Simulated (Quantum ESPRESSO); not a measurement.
A relaxation of the atoms of CdIn₂S₄ (Fd-3m, 14 atoms in the cell) with Quantum ESPRESSO.

Computed with PBEsol, GBRV 1.5 ultrasoft (PBESOL) pseudopotentials (plane waves; Quantum ESPRESSO).

Input:

```fortran
&CONTROL
  calculation = 'relax'
  prefix = 'run'
  outdir = './out'
  pseudo_dir = './'
/
&SYSTEM
  ibrav = 0
  celldm(1) = 14.2830817332
  nat = 14
  ntyp = 3
  ecutwfc = 40
  ecutrho = 200
  occupations = 'smearing'
  smearing = 'gaussian'
  degauss = 0.000734986
/
&ELECTRONS
  conv_thr = 1e-10
/
&IONS
/
ATOMIC_SPECIES
Cd   112.4140  cd_pbesol_v1.uspp.F.UPF
In   114.8180  in_pbesol_v1.4.uspp.F.UPF
S     32.0600  s_pbesol_v1.4.uspp.F.UPF
ATOMIC_POSITIONS {crystal}
Cd    0.0000000000    0.0000000000    0.0000000000
Cd    0.2500000000    0.2500000000    0.2500000000
In    0.6250000000    0.6250000000    0.1250000000
In    0.6250000000    0.1250000000    0.6250000000
In    0.6250000000    0.6250000000    0.6250000000
In    0.1250000000    0.6250000000    0.6250000000
S     0.3846200000    0.3846200000    0.8461400000
S     0.8653800000    0.4038600000    0.8653800000
S     0.3846200000    0.3846200000    0.3846200000
S     0.4038600000    0.8653800000    0.8653800000
S     0.3846200000    0.8461400000    0.3846200000
S     0.8653800000    0.8653800000    0.4038600000
S     0.8461400000    0.3846200000    0.3846200000
S     0.8653800000    0.8653800000    0.8653800000
K_POINTS {automatic}
3 3 3  0 0 0
CELL_PARAMETERS {alat}
   0.0000000000     0.7071067812     0.7071067812
   0.7071067812     0.0000000000     0.7071067812
   0.7071067812     0.7071067812     0.0000000000
```

The program printed (abridged):

```
     Self-consistent Calculation

     iteration #  1     ecut=    40.00 Ry     beta= 0.70

     negative rho (up, down):  4.042E-02 0.000E+00

     total energy              =    -951.65573198 Ry
     estimated scf accuracy    <       5.88360744 Ry

     iteration #  2     ecut=    40.00 Ry     beta= 0.70

     negative rho (up, down):  4.488E-02 0.000E+00

     total energy              =    -953.69229028 Ry
     estimated scf accuracy    <       3.43026688 Ry

     iteration #  3     ecut=    40.00 Ry     beta= 0.70

     negative rho (up, down):  4.488E-02 0.000E+00

     total energy              =    -954.39019973 Ry
     estimated scf accuracy    <       0.11273617 Ry

   [... 7 blocks of this kind left out ...]

     iteration # 11     ecut=    40.00 Ry     beta= 0.70

     negative rho (up, down):  4.502E-02 0.000E+00

     total energy              =    -954.42605012 Ry
     estimated scf accuracy    <          1.8E-10 Ry

     iteration # 12     ecut=    40.00 Ry     beta= 0.70

     negative rho (up, down):  4.502E-02 0.000E+00
     End of self-consistent calculation

     the Fermi energy is     8.2421 ev

!    total energy              =    -954.42605012 Ry
     estimated scf accuracy    <          1.6E-12 Ry
     smearing contrib. (-TS)   =      -0.00000000 Ry
     internal energy E=F+TS    =    -954.42605012 Ry

     convergence has been achieved in  12 iterations

     negative rho (up, down):  4.502E-02 0.000E+00

     Forces acting on atoms (cartesian axes, Ry/au):

     atom    1 type  1   force =     0.00000000   -0.00000000   -0.00000000
     atom    2 type  1   force =     0.00000000    0.00000000    0.00000000
     atom    3 type  2   force =    -0.00000000    0.00000000   -0.00000000
     atom    4 type  2   force =    -0.00000000   -0.00000000    0.00000000
     atom    5 type  2   force =     0.00000000   -0.00000000    0.00000000
   [... lines left out ...]
     Total force =     0.024846     Total SCF correction =     0.000001
     the Fermi energy is     8.2269 ev
!    total energy              =    -954.42695391 Ry
     Total force =     0.000026     Total SCF correction =     0.000003
     bfgs converged in   4 scf cycles and   3 bfgs steps
     Final energy             =    -954.4269539133 Ry
   [... lines left out ...]
S                0.4016558577        0.8661147141        0.8661147141
S                0.3838852859        0.8483441423        0.3838852859
S                0.8661147141        0.8661147141        0.4016558577
S                0.8483441423        0.3838852859        0.3838852859
S                0.8661147141        0.8661147141        0.8661147141
End final coordinates

   JOB DONE.
```

The run converged.  The full log also holds: “SCF correction compared to forces is large: reduce conv_thr to get better values”.

Summary of the result:
| Property | Result |
|---|---|
| Free energy E − TS | -12985.6402 eV |
| Top of the valence band (on the code's own zero) | 6.97 eV |
| Gap on the k-point mesh | 1.43 eV |
| Relaxation steps | 3 |

The starting cell comes from a database of computed structures (which also holds hypothetical and non-ambient phases and stackings), without a prior relaxation at this level. Its lattice was rescaled by a random factor within 2.5 % of one. The relaxation keeps the symmetry of its start, so its end need not be a minimum.

Cost on one core of a shared machine: roughly 4 min.
